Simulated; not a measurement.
The reference is SnS₂ in the CdI2 type structure (space group P-3m1, No. 164; a = 3.6260 Å, c = 5.5735 Å; layered, stacked along the Cartesian z axis). Axes: x lies along a and z along c of the hexagonal cell.

All numbers come from PBEsol-D3(BJ), no SOC.

For the base:

- Smallest direct gap: 1.58 eV
- Volume per atom: 21.15 Å³
- Band gap: 0.96 eV
- Gap character: indirect, K–Γ (87 % along) → k = (0, 0.455, 1/3) in the run's primitive reciprocal basis

The change: tensile biaxial strain of 0.57 % in the plane normal to [001], as in epitaxy on a mismatched substrate; the out-of-plane cell vector and the atoms relax.

Problem. Estimate the effect on the smallest direct gap, volume per atom, band gap and gap character.

Solution. The smallest direct gap shrinks by 0.154 eV (1.58 eV → 1.42 eV); the volume per atom goes up by 0.11 Å³, from 21.15 Å³ to 21.26 Å³; the band gap falls by 0.056 eV to 0.91 eV; the gap character does not change: the gap stays indirect, with the valence band maximum still 87 % along K–Γ and the conduction band minimum at a symmetry-equivalent k-point.

Whether these cells are dynamically stable was not tested.
